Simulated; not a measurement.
Subject: the energy of one form of C over another. The value is E(A) − E(B), in meV per atom.

A: C (hypothetical open honeycomb of graphene-like walls joined along lines, P6₃/mmc), 20 atoms in the cell; this is a structure built by hand that this text hasn't matched to a measured one, k-point mesh 13×3×3 on the run's own vectors.
```
CELL_PARAMETERS angstrom
      0.00000     0.00000     2.44639
     13.78865     0.00000     0.00000
     -6.89433    11.94132     0.00000
ATOMIC_POSITIONS crystal
  C  0.75000 0.33333 0.66667
  C  0.75000 0.39532 0.79064
  C  0.25000 0.42496 0.84991
  C  0.25000 0.48521 0.97042
  C  0.75000 0.51479 0.02958
  C  0.75000 0.57504 0.15009
  C  0.25000 0.60468 0.20936
  C  0.75000 0.20936 0.60468
  C  0.25000 0.15009 0.57504
  C  0.25000 0.02958 0.51479
  C  0.75000 0.97042 0.48521
  C  0.75000 0.84991 0.42496
  C  0.25000 0.79064 0.39532
  C  0.75000 0.39532 0.60468
  C  0.25000 0.42496 0.57504
  C  0.25000 0.48521 0.51479
  C  0.75000 0.51479 0.48521
  C  0.75000 0.57504 0.42496
  C  0.25000 0.60468 0.39532
  C  0.25000 0.66667 0.33333
```

B: C (graphite, P6₃/mmc), 4 atoms in the cell, k-point mesh 18×18×6 on the run's own vectors.
```
CELL_PARAMETERS angstrom
      2.46501     0.00000     0.00000
     -1.23251     2.13476     0.00000
      0.00000     0.00000     6.74110
ATOMIC_POSITIONS crystal
  C  0.00000 0.00000 0.25000
  C  0.00000 0.00000 0.75000
  C  0.33333 0.66667 0.25000
  C  0.66667 0.33333 0.75000
```

Plane-wave PAW calculations with the program, its PAW set soft_1, cutoff 420 eV, 500 eV for r2SCAN. The structures are at rest with PBE+D3(BJ); other levels are single points on them. Neutral cells without spin polarisation, so any moments on A's junction atoms, which could lower its energy, are left out; Fermi-Dirac smearing of at most 0.05 eV in the solids, energies taken to zero width. The lattices are those relaxed with PBE+D3(BJ), so at other levels the solids can be strained, which adds to the spread. Larger cells are relaxed from a start prepared with the learned potential CHGNet, on a coarser mesh till forces fall under 0.03 eV/Å, which some starts already meet. A dispersion term (D3(BJ), or D4 for r2SCAN) was computed beside these levels and is taken off wherever the name lacks it. Space groups of crystals are read within 0.01 Å. Nuclei at rest; no vibrational terms. The structures are the rest points that the relaxations reached, not proven lowest. No phonons were computed, so the higher form may be unstable once its symmetry is let go.

Problem. What is the computed value (r2SCAN)?

Solution. 274 meV/atom for A less B, so C (graphite, P6₃/mmc) (B) lies lower.

Problem. List the value at the remaining levels and say how far they part.

Solution. 
```csv
Functional,value (meV/atom),less r2SCAN
PBE,235,-39
PBE+D3(BJ),285,11
r2SCAN+D4,304,30
```

The levels shown span 69 meV/atom, from PBE (235) to r2SCAN+D4 (304).
